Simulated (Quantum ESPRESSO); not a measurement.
**Several settings converged on Ni₃Si (P4mm, 4 atoms in the cell)**

```
CELL_PARAMETERS angstrom
      3.52755     0.00000     0.00000
      0.00000     3.52755     0.00000
      0.00000     0.00000     3.52755
ATOMIC_POSITIONS crystal
  Si 0.00000 0.00000 0.01417
  Ni 0.00000 0.50000 0.50000
  Ni 0.50000 0.00000 0.50000
  Ni 0.50000 0.50000 0.00000
```

Base method: PBE, PSlibrary PAW (PBE) pseudopotentials (plane waves; Quantum ESPRESSO).

Base settings: ecutwfc = 50 Ry; ecutrho = 300 Ry; occupations = smearing; smearing = gauss; degauss = 0.0073499 Ry; potentials = {Si: Si.pbe-n-kjpaw_psl.1.0.0.UPF, Ni: Ni.pbe-n-kjpaw_psl.1.0.0.UPF}; K_POINTS = automatic 3 3 3 0 0 0; conv_thr = 1e-11 Ry.

The count of work is k-points × plane waves × bands × iterations; it is no time. Core times come from one kind of shared machine, to one figure; runs under 30 s give none.

**The cutoff for other potential files**

Level: DFT, PBE, plane waves, PSlibrary PAW (PBE, semicore) pseudopotentials.

In this ladder: pseudopotentials = {Si: Si.pbe-n-kjpaw_psl.1.0.0.UPF, Ni: Ni.pbe-spn-kjpaw_psl.1.0.0.UPF}. Moved along: ecutrho.

The mesh stays at the base's, so the ladder's end is converged at best in this setting alone.

Only quantities that move along the ladder and can be compared are tabulated.

| ecutwfc | free energy less the last step's (meV/atom) | pressure (GPa) | largest difference of a force vector from the last step's (eV/Å) | count of work / last | core time / last (rough) |
|---|---|---|---|---|---|
| 47 Ry | 1083.31 | -117.57 | 0.009 | 0.16 | 0.3 |
| 59 Ry | 168.84 | -5.07 | 0.005 | 0.20 | 0.2 |
| 72 Ry | 120.80 | -6.14 | 0.003 | 0.24 | 0.3 |
| 85 Ry | 44.54 | -5.38 | 0.004 | 0.34 | 0.4 |
| 128 Ry | 6.70 | -2.44 | 0.001 | 0.62 | 0.6 |
| 170 Ry | 0.00 | -2.06 | 0.000 | 1.0 | 1 |

Coarsest ecutwfc that holds the free energy within 5 meV/atom: not settled: the last two steps still differ by 6.7 meV/atom, over half the tolerance, so the ladder does not show it.

Coarsest ecutwfc that holds the forces within 0.005 eV/Å of the last step, with all finer ones: 72 Ry, at 0.24 of the last step's count of work and about 0.3 of the last step's time; the step before is off by 0.005 eV/Å.

Coarsest ecutwfc that holds the pressure within 1 GPa of the last step, with all finer ones: 128 Ry; the step before is off by 3.3 GPa.

At the lowest cutoff the pressure lies 116 GPa under the last step's, the usual sign of Pulay stress in an incomplete plane-wave basis.

**The density cutoff**

The mesh stays at the base's, so the ladder's end is converged at best in this setting alone.

Only quantities that move along the ladder and can be compared are tabulated.

```tsv
ecutrho	free energy less the last step's (meV/atom)	pressure (GPa)	largest difference of a force vector from the last step's (eV/Å)	core time / last (rough)
100 Ry	-5.19	-2.77	0.001	0.4
150 Ry	-0.19	-3.09	0.009	0.5
200 Ry	-0.19	-3.07	0.000	0.5
250 Ry	0.04	-3.10	0.000	0.4
300 Ry	-0.08	-3.09	0.000	0.5
500 Ry	-0.02	-3.10	0.000	0.8
800 Ry	0.00	-3.09	0.000	1
```

Coarsest ecutrho that holds the pressure within 0.05 GPa of the last step, with all finer ones: 150 Ry; the step before is off by 0.33 GPa.

Coarsest ecutrho that holds the forces within 0.005 eV/Å of the last step, with all finer ones: 200 Ry; the step before is off by 0.009 eV/Å.

Coarsest ecutrho that holds the free energy within 0.5 meV/atom of the last step, with all finer ones: 150 Ry; the step before is off by 5.2 meV/atom.

On the base run: the starting cell has typed, rounded lattice constants, without a prior relaxation at this level. Its lattice was rescaled by up to half a per cent. One atom was moved a little off its site on purpose. Spin polarisation is off. In the base run, with a pressure of about -3 GPa the cell is away from its equilibrium volume at this level. Without a gap this mesh is coarse (it stands for a supercell whose shortest vector is 11 Å).

Left out of this page: 1 run of the series failed or unconverged.
